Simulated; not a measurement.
## Effect of biaxial strain −2.50 %, plane normal [111], relaxed out of plane on Mg2Sn

The parent structure is Mg2Sn (space group Fm-3m, No. 225; a = 6.7471 Å; relaxed with 0.1 eV smearing). Axes: x, y, z lie along the cube axes.

It is then changed as follows: biaxial strain −2.50 %, plane normal [111], relaxed out of plane (Cartesian); in-plane vectors clamped, the third vector and the atoms free.

The values are results of PBEsol (plane waves to 420 eV, PAW, spin-orbit coupling left out), not measurements. k-mesh 15×15×15 (Γ-centred); smearing 0.1 eV (Fermi–Dirac).

Space group: R-3m (No. 166) (base Fm-3m (No. 225))
Shortest interatomic distance: 2.871 Å (base 2.922 Å)
Energy relative to the base (free energy F): +10 meV/atom
Pressure (mean of the normal stresses, compression positive): 1.8 GPa (base 0.0 GPa)
Band gap: zero (base zero)
Out-of-plane strain: +1.38 %
Ratio −ε⊥/ε∥: 0.55

Final structure (turned so that z lies along the plane normal):

```yaml
crystal:
  lattice:
    - [4.65167, 0.00000, 0.00000]
    - [2.32583, 4.02846, 0.00000]
    - [2.32583, -1.34282, 3.94937]
  atoms:
    - { symbol: Mg, position: [0.50461, 0.24769, 0.74308] }
    - { symbol: Mg, position: [0.49539, 0.75231, 0.25692] }
    - { symbol: Sn, position: [0.00000, 0.00000, 0.00000] }
```

Stability against distortions was not tested.

The program is a first-principles code.
